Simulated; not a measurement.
Consider BaHfO3 in the cubic perovskite structure (space group Pm-3m, No. 221; a = 4.206 Å). Axes: x, y, z lie along the cube axes.

Structures relaxed with DFT with PBE, PAW potentials and a 420 eV plane-wave cutoff, spin-orbit coupling left out.

Base:

Simulated powder pattern, Cu Kα1, λ = 1.54056 Å (kinematic, ideal powder, no thermal factors, no anomalous dispersion; the 14 strongest lines at most, above 2 %, up to 2θ = 90°):

| 2θ (°) | I/Imax (%) | hkl |
|---|---|---|
| 21.10 | 5.5 | (100) |
| 30.02 | 100 | (110) |
| 42.97 | 28 | (200) |
| 48.35 | 2.7 | (210) |
| 53.30 | 42 | (211) |
| 62.39 | 18 | (220) |
| 70.77 | 18 | (310) |
| 78.75 | 6.1 | (222) |
| 86.50 | 22 | (321) |

Perturbation: tensile biaxial strain of 2.00 % in the plane normal to [111], as in epitaxy on a mismatched substrate; the out-of-plane cell vector and the atoms relax.

Q: How do the reflections move or split?

A: 
Simulated powder pattern, Cu Kα1, λ = 1.54056 Å (kinematic, ideal powder, no thermal factors, no anomalous dispersion; the 14 strongest lines at most, above 2 %, up to 2θ = 90°):

| 2θ (°) | d (Å) | I/Imax (%) | hkl |
|---|---|---|---|
| 20.92 | 4.242 | 11 | (100) |
| 29.42 | 3.034 | 100 | (1 0 -1) |
| 30.09 | 2.967 | 94 | (110) |
| 42.59 | 2.121 | 55 | (200) |
| 52.18 | 1.752 | 21 | (1 1 -2) |
| 52.60 | 1.738 | 41 | (2 1 -1) |
| 53.86 | 1.701 | 19 | (211) |
| 61.04 | 1.517 | 18 | (2 0 -2) |
| 62.56 | 1.484 | 17 | (220) |
| 69.55 | 1.351 | 18 | (3 0 -1) |
| 70.62 | 1.333 | 17 | (310) |
| 84.41 | 1.147 | 11 | (2 1 -3) |
| 84.74 | 1.143 | 11 | (3 1 -2) |
| 85.76 | 1.132 | 11 | (3 2 -1) |

The indices refer to the base's conventional cell; one index is shown for lines that coincide. The space group is now R-3m (No. 166).

Stability against distortions was not tested.
